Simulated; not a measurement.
**Response to strain in ZnInGaO4**

Consider ZnInGaO4 (space group R3m, No. 160).

```yaml
crystal:
  lattice:
    - [1.67799, 0.96879, 8.70467]
    - [-1.67799, 0.96879, 8.70467]
    - [0.00000, -1.93758, 8.70467]
  atoms:
    - { symbol: In, position: [0.99692, 0.99692, 0.99692] }
    - { symbol: Ga, position: [0.21295, 0.21295, 0.21295] }
    - { symbol: Zn, position: [0.78119, 0.78119, 0.78119] }
    - { symbol: O, position: [0.13648, 0.13648, 0.13648] }
    - { symbol: O, position: [0.87897, 0.87897, 0.87897] }
    - { symbol: O, position: [0.28877, 0.28877, 0.28877] }
    - { symbol: O, position: [0.70472, 0.70472, 0.70472] }
```

Cartesian axes are those of the cell as printed.

Strains are applied to the cell and any free atomic positions relax; under biaxial strain the out-of-plane vector relaxes too.

All numbers come from PBE (plane waves to 420 eV, PAW, no spin-orbit coupling), earlier PAW set.

Notes on the quantities. energy relative to the base: free energy F.

| case | band gap | electron mass | shortest interatomic distance | energy relative to the base |
|---|---|---|---|---|
| base | 1.11 eV | 0.17 mₑ along c, 0.19 mₑ across (at Γ) | 1.938 Å | 0 meV/atom |
| biaxial strain −4.77 %, plane normal [001], relaxed out of plane | 1.13 eV | 0.18 mₑ out of plane, 0.20 mₑ in plane (at Γ) | 1.845 Å | +51 meV/atom |
| biaxial strain +0.23 %, plane normal [001], relaxed out of plane | 1.11 eV | 0.17 mₑ out of plane, 0.18 mₑ in plane (at Γ) | 1.942 Å | +0.1 meV/atom |
| uniaxial strain ε_yy = −2.16 % | 1.15 eV | – | 1.912 Å | +4.2 meV/atom |
| tensor shear ε_xy = −0.50 % | 1.10 eV | 0.17 mₑ along z, 0.19 mₑ across (at Γ) | 1.935 Å | +0.2 meV/atom |
| tensor shear ε_xz = +0.56 % | 1.11 eV | 0.17 mₑ along z, 0.19 mₑ across (at Γ) | 1.937 Å | +0.3 meV/atom |
| tensor shear ε_xy = −2.74 % | 1.04 eV | 0.17 mₑ along z, 0.18 mₑ across (at Γ) | 1.926 Å | +6.2 meV/atom |

Effective masses come from finite differences of ±0.01 Å⁻¹. Gaps are Kohn–Sham eigenvalue differences; semilocal functionals usually give less than the measured gap. Stability against distortions was not tested.

The program is an electronic-structure code.
